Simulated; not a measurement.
The parent structure is FeS$_{2}$ (space group Pnnm, No. 58; a = 4.3675 Å, b = 5.3331 Å, c = 3.3444 Å; non-magnetic).

All numbers come from PBEsol (plane waves to 420 eV, PAW, no SOC).

One change was made to it. Results:

The volume per atom increases by 5.79 Å³ (12.98 Å³ → 18.77 Å³); the band gap becomes zero (base: 0.92 eV).

Q: Which of these changes matches the shifts?
(A) Fe → Ir
(B) S → Os
(C) Fe → Ge

A: C, Fe → Ge. For comparison, the volume per atom in the other runs: Fe → Ir gives 16.24 Å³; S → Os gives 12.90 Å³.

The magnetic state is the one reached from the starting moments; the real material's order can differ, and small cells can't hold many antiferromagnetic ones. No phonon test of stability was made. As relaxed here, GeS2, IrS2 and FeOs2 are hypothetical phases, not in the database extracts checked. Starting moments died away, wholly or in part, for the base and S → Os; another magnetic solution may exist. Spin-polarised in the final run: FeOs2; the other runs are not. GeS2 and FeOs2 (to Immm) changed shape or symmetry markedly on relaxing and may have left the parent's structure type. IrS2 has a high density of states at the Fermi level and may be magnetic at this level. Gaps under 0.05 eV, about the width of the smearing, are given as zero. A zero or small gap of GeS2 can be the functional's error rather than a property of the material.

The program is a first-principles code.
